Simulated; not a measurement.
Consider this model of liquid or glassy (it is in mid-quench) silicon (Si192). The frame is taken from the quench, at a set temperature of 855 K (mean kinetic temperature of the ramp that ends there 943 K), run with the CHGNet potential and a short-range wall. The volume is set by the preparation, not predicted. It is a model cell: composition and starting density were chosen by hand, and all elements were melted together. Levels lie close to the Fermi energy in this frame, and no moments were tried. The stretch lasted under a few ps.

```yaml
crystal:
  lattice:
    - [15.51621, 0.00000, 0.00000]
    - [0.00000, 15.51621, 0.00000]
    - [0.00000, 0.00000, 15.51621]
  atoms:
    - { symbol: Si, position: [0.35886, 0.34086, 0.78492] }
    - { symbol: Si, position: [0.34390, 0.60658, 0.78234] }
    - { symbol: Si, position: [0.84396, 0.91522, 0.55680] }
    - { symbol: Si, position: [0.13750, 0.88077, 0.45493] }
    - { symbol: Si, position: [0.64527, 0.96084, 0.63282] }
    - { symbol: Si, position: [0.59956, 0.26257, 0.75178] }
    - { symbol: Si, position: [0.02890, 0.79300, 0.19861] }
    - { symbol: Si, position: [0.06929, 0.34487, 0.34937] }
    - { symbol: Si, position: [0.90616, 0.36264, 0.07914] }
    - { symbol: Si, position: [0.03338, 0.07541, 0.00343] }
    - { symbol: Si, position: [0.44172, 0.44992, 0.68384] }
    - { symbol: Si, position: [0.72373, 0.56526, 0.27050] }
    - { symbol: Si, position: [0.84716, 0.98591, 0.14900] }
    - { symbol: Si, position: [0.49399, 0.32771, 0.39563] }
    - { symbol: Si, position: [0.44348, 0.00028, 0.41787] }
    - { symbol: Si, position: [0.52577, 0.75170, 0.60421] }
    - { symbol: Si, position: [0.50653, 0.49815, 0.91129] }
    - { symbol: Si, position: [0.64399, 0.65562, 0.59436] }
    - { symbol: Si, position: [0.94427, 0.07588, 0.39679] }
    - { symbol: Si, position: [0.74275, 0.15391, 0.45750] }
    - { symbol: Si, position: [0.52041, 0.88580, 0.67374] }
    - { symbol: Si, position: [0.75673, 0.77506, 0.21347] }
    - { symbol: Si, position: [0.83194, 0.83921, 0.33045] }
    - { symbol: Si, position: [0.93104, 0.93103, 0.68544] }
    - { symbol: Si, position: [0.23393, 0.76948, 0.88698] }
    - { symbol: Si, position: [0.70296, 0.98544, 0.76248] }
    - { symbol: Si, position: [0.99209, 0.46523, 0.62696] }
    - { symbol: Si, position: [0.18558, 0.77564, 0.23456] }
    - { symbol: Si, position: [0.82415, 0.22416, 0.83811] }
    - { symbol: Si, position: [0.52165, 0.35962, 0.24806] }
    - { symbol: Si, position: [0.11482, 0.59544, 0.43530] }
    - { symbol: Si, position: [0.38604, 0.86950, 0.86498] }
    - { symbol: Si, position: [0.28538, 0.49971, 0.15164] }
    - { symbol: Si, position: [0.96059, 0.64473, 0.22393] }
    - { symbol: Si, position: [0.40404, 0.87812, 0.02745] }
    - { symbol: Si, position: [0.04384, 0.84041, 0.73462] }
    - { symbol: Si, position: [0.43637, 0.32846, 0.12030] }
    - { symbol: Si, position: [0.81155, 0.26332, 0.38791] }
    - { symbol: Si, position: [0.86040, 0.34408, 0.51384] }
    - { symbol: Si, position: [0.82378, 0.13413, 0.12951] }
    - { symbol: Si, position: [0.80624, 0.59282, 0.59802] }
    - { symbol: Si, position: [0.97258, 0.39560, 0.21778] }
    - { symbol: Si, position: [0.18807, 0.63003, 0.56237] }
    - { symbol: Si, position: [0.38648, 0.71074, 0.89301] }
    - { symbol: Si, position: [0.20485, 0.54365, 0.80412] }
    - { symbol: Si, position: [0.04148, 0.22132, 0.45156] }
    - { symbol: Si, position: [0.26184, 0.13011, 0.53911] }
    - { symbol: Si, position: [0.07167, 0.39334, 0.95354] }
    - { symbol: Si, position: [0.43553, 0.23205, 0.28587] }
    - { symbol: Si, position: [0.92995, 0.39144, 0.37396] }
    - { symbol: Si, position: [0.35269, 0.01696, 0.54112] }
    - { symbol: Si, position: [0.01111, 0.80874, 0.05573] }
    - { symbol: Si, position: [0.42548, 0.58035, 0.15435] }
    - { symbol: Si, position: [0.26476, 0.87807, 0.51878] }
    - { symbol: Si, position: [0.51801, 0.75548, 0.96815] }
    - { symbol: Si, position: [0.59703, 0.05019, 0.05532] }
    - { symbol: Si, position: [0.30207, 0.98932, 0.98661] }
    - { symbol: Si, position: [0.70298, 0.56912, 0.47448] }
    - { symbol: Si, position: [0.18784, 0.87642, 0.04293] }
    - { symbol: Si, position: [0.28220, 0.40595, 0.34358] }
    - { symbol: Si, position: [0.85121, 0.66076, 0.85327] }
    - { symbol: Si, position: [0.85035, 0.06489, 0.51847] }
    - { symbol: Si, position: [0.30707, 0.18112, 0.95056] }
    - { symbol: Si, position: [0.21395, 0.45132, 0.93474] }
    - { symbol: Si, position: [0.15365, 0.31426, 0.21841] }
    - { symbol: Si, position: [0.35559, 0.24837, 0.53566] }
    - { symbol: Si, position: [0.76803, 0.86986, 0.95909] }
    - { symbol: Si, position: [0.27408, 0.26484, 0.30944] }
    - { symbol: Si, position: [0.64158, 0.79873, 0.89941] }
    - { symbol: Si, position: [0.12746, 0.08945, 0.28198] }
    - { symbol: Si, position: [0.81708, 0.26819, 0.99733] }
    - { symbol: Si, position: [0.00636, 0.21125, 0.05140] }
    - { symbol: Si, position: [0.97471, 0.97292, 0.89995] }
    - { symbol: Si, position: [0.52934, 0.26645, 0.03200] }
    - { symbol: Si, position: [0.74531, 0.94355, 0.38516] }
    - { symbol: Si, position: [0.77231, 0.46096, 0.95046] }
    - { symbol: Si, position: [0.47764, 0.76265, 0.44971] }
    - { symbol: Si, position: [0.67968, 0.62860, 0.13576] }
    - { symbol: Si, position: [0.60067, 0.64598, 0.27804] }
    - { symbol: Si, position: [0.41570, 0.98639, 0.17609] }
    - { symbol: Si, position: [0.13424, 0.27709, 0.71245] }
    - { symbol: Si, position: [0.10298, 0.00341, 0.10663] }
    - { symbol: Si, position: [0.29375, 0.71259, 0.01846] }
    - { symbol: Si, position: [0.62481, 0.54082, 0.72271] }
    - { symbol: Si, position: [0.29692, 0.37001, 0.06348] }
    - { symbol: Si, position: [0.19151, 0.55834, 0.26910] }
    - { symbol: Si, position: [0.20700, 0.15381, 0.68194] }
    - { symbol: Si, position: [0.80925, 0.44241, 0.19848] }
    - { symbol: Si, position: [0.19280, 0.68262, 0.35294] }
    - { symbol: Si, position: [0.85093, 0.01665, 0.28991] }
    - { symbol: Si, position: [0.29492, 0.83245, 0.65152] }
    - { symbol: Si, position: [0.18805, 0.16007, 0.41646] }
    - { symbol: Si, position: [0.90451, 0.43455, 0.76093] }
    - { symbol: Si, position: [0.53387, 0.10593, 0.86749] }
    - { symbol: Si, position: [0.75637, 0.03483, 0.90644] }
    - { symbol: Si, position: [0.75835, 0.76067, 0.58249] }
    - { symbol: Si, position: [0.54547, 0.50874, 0.44018] }
    - { symbol: Si, position: [0.05714, 0.51955, 0.19833] }
    - { symbol: Si, position: [0.10609, 0.86026, 0.88734] }
    - { symbol: Si, position: [0.13933, 0.68811, 0.81748] }
    - { symbol: Si, position: [0.41648, 0.36640, 0.92650] }
    - { symbol: Si, position: [0.42578, 0.10619, 0.73126] }
    - { symbol: Si, position: [0.47151, 0.24778, 0.85614] }
    - { symbol: Si, position: [0.50008, 0.18429, 0.51646] }
    - { symbol: Si, position: [0.75878, 0.20049, 0.67859] }
    - { symbol: Si, position: [0.97422, 0.80954, 0.36878] }
    - { symbol: Si, position: [0.63117, 0.38762, 0.12555] }
    - { symbol: Si, position: [0.89064, 0.51508, 0.88980] }
    - { symbol: Si, position: [0.04118, 0.36806, 0.79800] }
    - { symbol: Si, position: [0.03256, 0.96345, 0.34913] }
    - { symbol: Si, position: [0.90640, 0.16060, 0.61526] }
    - { symbol: Si, position: [0.42265, 0.44798, 0.31558] }
    - { symbol: Si, position: [0.20841, 0.10841, 0.15743] }
    - { symbol: Si, position: [0.21881, 0.29711, 0.83170] }
    - { symbol: Si, position: [0.64946, 0.41109, 0.83360] }
    - { symbol: Si, position: [0.48350, 0.55810, 0.78188] }
    - { symbol: Si, position: [0.14927, 0.73822, 0.09274] }
    - { symbol: Si, position: [0.95549, 0.61812, 0.62476] }
    - { symbol: Si, position: [0.99561, 0.96202, 0.19517] }
    - { symbol: Si, position: [0.84718, 0.96210, 0.80139] }
    - { symbol: Si, position: [0.86392, 0.61331, 0.33373] }
    - { symbol: Si, position: [0.70633, 0.12092, 0.31667] }
    - { symbol: Si, position: [0.86584, 0.10571, 0.74519] }
    - { symbol: Si, position: [0.69858, 0.67516, 0.82043] }
    - { symbol: Si, position: [0.42706, 0.83442, 0.22248] }
    - { symbol: Si, position: [0.66888, 0.14754, 0.83284] }
    - { symbol: Si, position: [0.56598, 0.62001, 0.03331] }
    - { symbol: Si, position: [0.29073, 0.07164, 0.27735] }
    - { symbol: Si, position: [0.02794, 0.11460, 0.83699] }
    - { symbol: Si, position: [0.22703, 0.91277, 0.33857] }
    - { symbol: Si, position: [0.66516, 0.28857, 0.00450] }
    - { symbol: Si, position: [0.64630, 0.77273, 0.32516] }
    - { symbol: Si, position: [0.34553, 0.66282, 0.39512] }
    - { symbol: Si, position: [0.16483, 0.24450, 0.98915] }
    - { symbol: Si, position: [0.18131, 0.03409, 0.80067] }
    - { symbol: Si, position: [0.70725, 0.14985, 0.03519] }
    - { symbol: Si, position: [0.70298, 0.87905, 0.51479] }
    - { symbol: Si, position: [0.35028, 0.81070, 0.41448] }
    - { symbol: Si, position: [0.98478, 0.66142, 0.47139] }
    - { symbol: Si, position: [0.05072, 0.50874, 0.05184] }
    - { symbol: Si, position: [0.28715, 0.88709, 0.17548] }
    - { symbol: Si, position: [0.14667, 0.44788, 0.44020] }
    - { symbol: Si, position: [0.50982, 0.47533, 0.06492] }
    - { symbol: Si, position: [0.45401, 0.60322, 0.30020] }
    - { symbol: Si, position: [0.72892, 0.33971, 0.30493] }
    - { symbol: Si, position: [0.76744, 0.34222, 0.74718] }
    - { symbol: Si, position: [0.51317, 0.86973, 0.34497] }
    - { symbol: Si, position: [0.73550, 0.88033, 0.10449] }
    - { symbol: Si, position: [0.19502, 0.58635, 0.03333] }
    - { symbol: Si, position: [0.59091, 0.91141, 0.82243] }
    - { symbol: Si, position: [0.03276, 0.28158, 0.59473] }
    - { symbol: Si, position: [0.61183, 0.99686, 0.30083] }
    - { symbol: Si, position: [0.49167, 0.04458, 0.60327] }
    - { symbol: Si, position: [0.54285, 0.34389, 0.63881] }
    - { symbol: Si, position: [0.03022, 0.25032, 0.89061] }
    - { symbol: Si, position: [0.35608, 0.09874, 0.08700] }
    - { symbol: Si, position: [0.64721, 0.44661, 0.57061] }
    - { symbol: Si, position: [0.06785, 0.19929, 0.18787] }
    - { symbol: Si, position: [0.81761, 0.48751, 0.39128] }
    - { symbol: Si, position: [0.62144, 0.38170, 0.42807] }
    - { symbol: Si, position: [0.90194, 0.92153, 0.02144] }
    - { symbol: Si, position: [0.33328, 0.62451, 0.55052] }
    - { symbol: Si, position: [0.19076, 0.38287, 0.59339] }
    - { symbol: Si, position: [0.61712, 0.95398, 0.16478] }
    - { symbol: Si, position: [0.85494, 0.26489, 0.21983] }
    - { symbol: Si, position: [0.12086, 0.78309, 0.61638] }
    - { symbol: Si, position: [0.79060, 0.43284, 0.60810] }
    - { symbol: Si, position: [0.28959, 0.25384, 0.14718] }
    - { symbol: Si, position: [0.97302, 0.69822, 0.76487] }
    - { symbol: Si, position: [0.41998, 0.50001, 0.55075] }
    - { symbol: Si, position: [0.15301, 0.52059, 0.66526] }
    - { symbol: Si, position: [0.32130, 0.38630, 0.49862] }
    - { symbol: Si, position: [0.94213, 0.20354, 0.32623] }
    - { symbol: Si, position: [0.96415, 0.80951, 0.53224] }
    - { symbol: Si, position: [0.83179, 0.67746, 0.12799] }
    - { symbol: Si, position: [0.64791, 0.55868, 0.91950] }
    - { symbol: Si, position: [0.87023, 0.77697, 0.66569] }
    - { symbol: Si, position: [0.89228, 0.73105, 0.99637] }
    - { symbol: Si, position: [0.73879, 0.49373, 0.08034] }
    - { symbol: Si, position: [0.34336, 0.22159, 0.69431] }
    - { symbol: Si, position: [0.32604, 0.01316, 0.80223] }
    - { symbol: Si, position: [0.38789, 0.72428, 0.13416] }
    - { symbol: Si, position: [0.46207, 0.07552, 0.28496] }
    - { symbol: Si, position: [0.06505, 0.58361, 0.91004] }
    - { symbol: Si, position: [0.17502, 0.08962, 0.94332] }
    - { symbol: Si, position: [0.50577, 0.98671, 0.96000] }
    - { symbol: Si, position: [0.85167, 0.73064, 0.44701] }
    - { symbol: Si, position: [0.50301, 0.14148, 0.13875] }
    - { symbol: Si, position: [0.64786, 0.23436, 0.55118] }
    - { symbol: Si, position: [0.38687, 0.70692, 0.67039] }
    - { symbol: Si, position: [0.69809, 0.23006, 0.20069] }
    - { symbol: Si, position: [0.38807, 0.94558, 0.67667] }
```

Level of theory: PBE, scalar-relativistic without spin-orbit coupling (plane waves to 420 eV, PAW). Sampling: the zone centre alone; Fermi-Dirac width 0.1 eV; no spin polarisation. One k-point is coarse where levels lie close to the Fermi energy, as here: forces can move by some tenths of an eV/Å on a denser mesh.

Question: What static pressure (without the ions' kinetic part) does the frame have on this sampling and cutoff?

Answer: -0.10 GPa

Question: What forces act on the atoms?

Answer: 
| atom | Fx | Fy | Fz |
|---|---|---|---|
| Si1 | 0.25 | 0.78 | -0.71 |
| Si2 | 0.12 | 1.28 | -0.04 |
| Si3 | 1.13 | 0.73 | 0.21 |
| Si4 | -2.26 | -0.18 | -0.47 |
| Si5 | -0.78 | 0.46 | -1.82 |
| Si6 | -0.29 | 0.68 | 0.90 |
| Si7 | -0.42 | -0.16 | 2.39 |
| Si8 | 1.18 | -0.19 | 0.47 |
| Si9 | 0.31 | -0.50 | 0.28 |
| Si10 | -0.54 | -0.26 | -1.07 |
| Si11 | -0.36 | -1.32 | 1.64 |
| Si12 | 1.08 | -0.63 | 0.58 |
| Si13 | -0.42 | -0.62 | -1.03 |
| Si14 | -1.68 | -1.03 | 0.52 |
| Si15 | 0.31 | -0.24 | 0.10 |
| Si16 | -1.23 | -0.18 | -0.24 |
| Si17 | 0.28 | -1.26 | 0.89 |
| Si18 | 0.73 | -0.32 | 0.46 |
| Si19 | -0.04 | -0.71 | 0.54 |
| Si20 | -0.70 | -0.58 | 0.60 |
| Si21 | 1.38 | -0.54 | 1.06 |
| Si22 | 0.13 | 0.44 | -0.02 |
| Si23 | 0.09 | -0.60 | -0.46 |
| Si24 | -0.23 | -0.49 | -0.89 |
| Si25 | 0.95 | 1.72 | 0.35 |
| Si26 | 0.33 | 1.13 | 0.75 |
| Si27 | 0.39 | -0.09 | 0.61 |
| Si28 | -0.37 | 0.59 | 0.28 |
| Si29 | -0.48 | 0.10 | 0.59 |
| Si30 | 0.88 | 0.00 | -1.45 |
| Si31 | -0.71 | -0.64 | 0.71 |
| Si32 | -0.50 | 0.37 | -0.06 |
| Si33 | -0.32 | 1.28 | -0.12 |
| Si34 | -0.01 | 0.10 | -0.99 |
| Si35 | 1.16 | -0.22 | -0.42 |
| Si36 | 0.23 | -0.73 | 0.94 |
| Si37 | -0.78 | 0.93 | 1.04 |
| Si38 | 2.03 | -0.25 | 1.44 |
| Si39 | 1.11 | -0.26 | -0.27 |
| Si40 | 0.48 | 1.21 | -0.04 |
| Si41 | -0.31 | -0.53 | -0.16 |
| Si42 | -0.41 | -0.09 | 0.16 |
| Si43 | -1.52 | 0.33 | 1.12 |
| Si44 | 0.36 | -0.19 | -0.26 |
| Si45 | -0.10 | -0.19 | 0.28 |
| Si46 | 1.01 | 0.23 | -0.18 |
| Si47 | -0.43 | 0.39 | 0.42 |
| Si48 | 0.42 | 0.16 | -0.04 |
| Si49 | -0.66 | -0.25 | -0.02 |
| Si50 | -0.59 | -0.61 | 0.45 |
| Si51 | -0.33 | -1.32 | -0.82 |
| Si52 | -0.31 | 0.23 | -2.03 |
| Si53 | -0.60 | -1.07 | -0.44 |
| Si54 | 1.30 | 0.82 | -0.31 |
| Si55 | -1.20 | -0.49 | 0.90 |
| Si56 | -0.20 | 0.01 | 0.65 |
| Si57 | -0.49 | 0.21 | -0.50 |
| Si58 | -0.15 | 0.24 | 0.24 |
| Si59 | 0.03 | 1.51 | -0.05 |
| Si60 | -0.92 | 1.43 | 0.93 |
| Si61 | 0.23 | 0.07 | 0.73 |
| Si62 | 0.10 | -0.24 | -0.83 |
| Si63 | 0.18 | 0.45 | -0.33 |
| Si64 | 0.02 | 0.00 | -0.27 |
| Si65 | -0.23 | 1.23 | 0.24 |
| Si66 | 1.29 | -0.66 | 0.97 |
| Si67 | -0.07 | 0.10 | -0.36 |
| Si68 | 0.02 | -1.50 | 0.48 |
| Si69 | 1.07 | -0.90 | -0.49 |
| Si70 | -0.88 | -0.70 | 1.63 |
| Si71 | 0.63 | -0.32 | -0.32 |
| Si72 | -0.85 | 1.11 | -0.26 |
| Si73 | 0.75 | -0.17 | -0.44 |
| Si74 | -1.35 | -1.24 | -0.98 |
| Si75 | -0.99 | 0.69 | -0.19 |
| Si76 | -1.06 | -1.27 | -2.09 |
| Si77 | 1.89 | -0.68 | 1.15 |
| Si78 | 0.24 | 0.05 | -0.58 |
| Si79 | -0.96 | -0.92 | 0.06 |
| Si80 | 0.25 | -0.97 | -0.75 |
| Si81 | -0.66 | 1.07 | -0.95 |
| Si82 | 1.69 | -1.09 | 0.16 |
| Si83 | -0.31 | -0.54 | -0.47 |
| Si84 | 0.52 | 0.63 | -0.16 |
| Si85 | -0.17 | 1.62 | -1.51 |
| Si86 | 0.19 | -1.56 | -0.92 |
| Si87 | -0.02 | -1.41 | 0.64 |
| Si88 | 0.35 | -0.72 | 1.54 |
| Si89 | 1.24 | 0.70 | -0.89 |
| Si90 | -0.79 | 0.54 | 1.65 |
| Si91 | -0.54 | -1.58 | 1.40 |
| Si92 | -0.85 | 0.77 | -2.00 |
| Si93 | 0.16 | -0.48 | -0.43 |
| Si94 | -2.15 | -0.22 | -0.37 |
| Si95 | 0.04 | -0.27 | 1.10 |
| Si96 | -1.46 | -1.49 | -1.30 |
| Si97 | -0.55 | 0.82 | 0.36 |
| Si98 | 0.03 | 0.83 | 1.04 |
| Si99 | -0.57 | 1.02 | -0.32 |
| Si100 | -1.12 | -0.98 | -0.61 |
| Si101 | -0.18 | 0.43 | 0.93 |
| Si102 | 1.41 | -0.60 | 1.36 |
| Si103 | 0.68 | -0.84 | -0.20 |
| Si104 | 0.10 | 0.11 | -0.01 |
| Si105 | -0.58 | 0.46 | -1.00 |
| Si106 | 1.41 | 0.42 | -0.23 |
| Si107 | -0.23 | 0.08 | 0.16 |
| Si108 | 1.53 | 1.00 | -0.97 |
| Si109 | -0.48 | 0.42 | 0.02 |
| Si110 | 0.54 | -0.10 | -0.03 |
| Si111 | 0.53 | 1.75 | -0.01 |
| Si112 | 0.25 | 0.84 | 0.29 |
| Si113 | 0.17 | 0.29 | -1.64 |
| Si114 | 0.54 | 0.18 | 1.88 |
| Si115 | 0.27 | -0.25 | -0.04 |
| Si116 | 0.21 | 0.04 | -0.75 |
| Si117 | 0.02 | -1.20 | -0.31 |
| Si118 | 0.29 | 0.16 | -0.06 |
| Si119 | -0.18 | -0.89 | 1.22 |
| Si120 | -0.03 | 0.28 | 0.74 |
| Si121 | -0.33 | 1.43 | 0.48 |
| Si122 | 0.15 | -0.68 | -1.04 |
| Si123 | 0.92 | -0.13 | 1.12 |
| Si124 | -0.07 | -0.68 | 0.27 |
| Si125 | 0.14 | 0.49 | 0.50 |
| Si126 | 1.71 | 0.34 | -0.65 |
| Si127 | 0.00 | 0.59 | -0.04 |
| Si128 | 0.34 | -0.98 | 1.12 |
| Si129 | -0.12 | -1.58 | -0.85 |
| Si130 | 1.05 | 0.04 | -1.10 |
| Si131 | 1.33 | 1.35 | -0.82 |
| Si132 | 0.23 | 1.37 | 0.47 |
| Si133 | -0.29 | -0.33 | 0.37 |
| Si134 | -0.48 | 0.60 | -0.44 |
| Si135 | -1.63 | 0.49 | -0.66 |
| Si136 | 0.38 | -1.04 | -0.12 |
| Si137 | -1.00 | 0.49 | 0.24 |
| Si138 | -1.55 | 1.78 | -1.23 |
| Si139 | -0.25 | 0.02 | 0.67 |
| Si140 | 0.12 | 0.43 | -0.91 |
| Si141 | -0.53 | 0.11 | 0.41 |
| Si142 | 0.44 | -0.99 | -0.15 |
| Si143 | -0.30 | 0.33 | 0.69 |
| Si144 | 0.13 | -0.62 | 0.74 |
| Si145 | -1.12 | 2.16 | -1.22 |
| Si146 | 0.66 | 0.44 | -0.01 |
| Si147 | 0.44 | 0.17 | 0.23 |
| Si148 | -0.46 | 0.33 | 1.36 |
| Si149 | 0.60 | -0.40 | 0.57 |
| Si150 | -1.61 | 0.48 | 0.01 |
| Si151 | -1.43 | 0.30 | -0.52 |
| Si152 | 0.27 | 0.48 | 1.32 |
| Si153 | 1.47 | 0.91 | -0.49 |
| Si154 | 0.62 | -0.07 | -0.50 |
| Si155 | -0.14 | 0.12 | 0.73 |
| Si156 | -0.25 | 0.57 | -0.49 |
| Si157 | -1.08 | -0.23 | 0.20 |
| Si158 | -0.17 | -0.42 | 0.71 |
| Si159 | -1.08 | -0.69 | 0.70 |
| Si160 | 2.15 | -0.68 | -0.16 |
| Si161 | 0.52 | -0.56 | -0.17 |
| Si162 | 1.02 | 0.25 | -0.65 |
| Si163 | -0.28 | 0.71 | -0.18 |
| Si164 | 0.09 | -0.83 | -1.39 |
| Si165 | -0.34 | -0.01 | -1.54 |
| Si166 | 0.94 | -0.29 | -0.70 |
| Si167 | 0.39 | 0.49 | 1.00 |
| Si168 | -0.06 | -1.54 | 0.49 |
| Si169 | 0.08 | 0.01 | -0.81 |
| Si170 | -0.51 | -0.31 | -1.65 |
| Si171 | -0.64 | -1.07 | -0.86 |
| Si172 | -0.20 | 0.80 | 0.10 |
| Si173 | 0.57 | 0.61 | -0.43 |
| Si174 | 0.12 | 0.32 | 0.39 |
| Si175 | 0.67 | -0.51 | -0.05 |
| Si176 | 1.24 | 0.65 | -0.31 |
| Si177 | 2.24 | 0.54 | 1.16 |
| Si178 | -0.81 | 0.04 | -0.53 |
| Si179 | -1.22 | 1.02 | 1.72 |
| Si180 | -0.09 | 0.64 | -0.62 |
| Si181 | 1.16 | -0.67 | 1.04 |
| Si182 | 0.18 | 0.12 | -0.16 |
| Si183 | 0.57 | 0.52 | 0.84 |
| Si184 | -0.40 | -0.55 | 0.47 |
| Si185 | 0.52 | -0.19 | -0.46 |
| Si186 | -0.16 | -0.61 | -1.16 |
| Si187 | -1.46 | -0.59 | -0.21 |
| Si188 | 0.00 | 0.32 | -0.61 |
| Si189 | -0.08 | 0.09 | -0.04 |
| Si190 | -0.34 | 0.02 | -0.93 |
| Si191 | -0.41 | -0.77 | -0.08 |
| Si192 | -1.53 | -0.01 | 0.48 |
(forces in eV/Å)
